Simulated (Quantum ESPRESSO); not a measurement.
A user runs Quantum ESPRESSO on Mn3AgN (Pm-3m, 5 atoms in the cell) and asks whether the run is sound. The aim is a self-consistent single point with DFT, PBEsol, plane waves, GBRV 1.5 ultrasoft (PBESOL) pseudopotentials.

Cell that was meant: a = 4.0195 Å, b = 4.0195 Å, c = 4.0195 Å, α = 90.00°, β = 90.00°, γ = 90.00°.

Part of the input:

```fortran
  starting_magnetization(3) = 0.267
/
&ELECTRONS
  conv_thr = 1.0d-3
  mixing_beta = 0.3
/
ATOMIC_SPECIES
```

The program printed (abridged):

```
     Message from routine setup:
     using ibrav=0 with symmetry is DISCOURAGED, use correct ibrav instead
     G-vector sticks info
   [... lines left out ...]
        k(    1) = (   0.0000000   0.0000000   0.0000000), wk =   0.0019531
        k(    2) = (   0.0000000   0.0000000   0.1250000), wk =   0.0117188
        k(    3) = (   0.0000000   0.0000000   0.2500000), wk =   0.0117188
   [... 32 lines left out ...]

     Dense  grid:    59085 G-vectors     FFT dimensions: (  50,  50,  50)

     Smooth grid:    20863 G-vectors     FFT dimensions: (  36,  36,  36)

     Initial potential from superposition of free atoms

     starting charge      66.9997, renormalised to      69.0000
     Self-consistent Calculation

     iteration #  1     ecut=    50.00 Ry     beta= 0.30

---- Real-time Memory Report at c_bands before calling an iterative solver
           239 MiB given to the printing process from OS
           173 MiB allocation reported by mallinfo(arena+hblkhd)
------------------

     total energy              =    -947.09841808 Ry
     estimated scf accuracy    <       7.08453190 Ry

     total magnetization       =     9.64 Bohr mag/cell
     absolute magnetization    =     9.74 Bohr mag/cell

     iteration #  2     ecut=    50.00 Ry     beta= 0.30

   [... lines left out ...]

---- Real-time Memory Report at c_bands before calling an iterative solver
           387 MiB given to the printing process from OS
           208 MiB allocation reported by mallinfo(arena+hblkhd)
------------------

     Magnetic moment per site  (integrated on atomic sphere of radius R)
     atom   1 (R=0.292)  charge= 17.6345  magn=  0.0624
     atom   2 (R=0.206)  charge=  4.3639  magn= -0.0847
     atom   3 (R=0.206)  charge= 12.1470  magn=  2.9192
     atom   4 (R=0.206)  charge= 12.1470  magn=  2.9192
     atom   5 (R=0.206)  charge= 12.1470  magn=  2.9192
     End of self-consistent calculation

     the Fermi energy is    15.5257 ev

!    total energy              =    -948.90361419 Ry
     estimated scf accuracy    <       0.00046501 Ry
     smearing contrib. (-TS)   =      -0.00023823 Ry
     internal energy E=F+TS    =    -948.90337595 Ry

     total magnetization       =     9.96 Bohr mag/cell
     absolute magnetization    =    10.53 Bohr mag/cell

     convergence has been achieved in   6 iterations

     Forces acting on atoms (cartesian axes, Ry/au):

     atom    1 type  1   force =     0.00000000    0.00000000    0.00000000
   [... zero for the other atoms too ...]

     Total force =     0.000000     Total SCF correction =     0.000000

          total   stress  (Ry/bohr**3)                   (kbar)     P=     -168.81
  -0.00114758   0.00000000   0.00000000         -168.81        0.00        0.00
   0.00000000  -0.00114758   0.00000000            0.00     -168.81        0.00
   0.00000000   0.00000000  -0.00114758            0.00        0.00     -168.81

   JOB DONE.
```

Problem. Is this run sound? If not, what is wrong?

Solution. The run is not sound. The fault is a convergence threshold that is too loose. A loop that stops early leaves an energy error of second order in the density error, but errors of first order in forces and stress. To fix it, tighten the threshold. The run converged in 6 iterations without an error; against the sound input the free energy stays essentially unchanged (within 1 meV/atom), the pressure goes from -10.07 to -16.88 GPa and the size of the net moment stays at 1.99 μB/atom.

The sound input it was made from differs as follows (other fixes are possible):
```diff
-  conv_thr = 1.0d-3
+  conv_thr = 1.0e-11
```

With that input, the run converged in 18 iterations: free energy E − TS -12910.4950 eV; Fermi level (on the code's own zero) 15.52 eV; pressure -10.07 GPa; size of the cell's spin moment 9.96 μB; site moments (μB, in the program's spheres or projections) Ag 0.06, N -0.09, Mn 2.92, Mn 2.92, Mn 2.92 (DFT, PBEsol, plane waves, GBRV 1.5 ultrasoft (PBESOL) pseudopotentials).

On the sound input: the starting cell comes from a database of published, mostly measured structures (it also holds non-ambient and calculated ones), without a prior relaxation at this level. The Mn moments were started parallel and stayed ferromagnetic; other orders were not searched systematically. The real compound orders at low temperature as a non-collinear triangular antiferromagnet, which this collinear run cannot describe, so the moments and pressure belong to the ferromagnetic state only. With a pressure of about -10 GPa the cell is away from its equilibrium volume at this level.
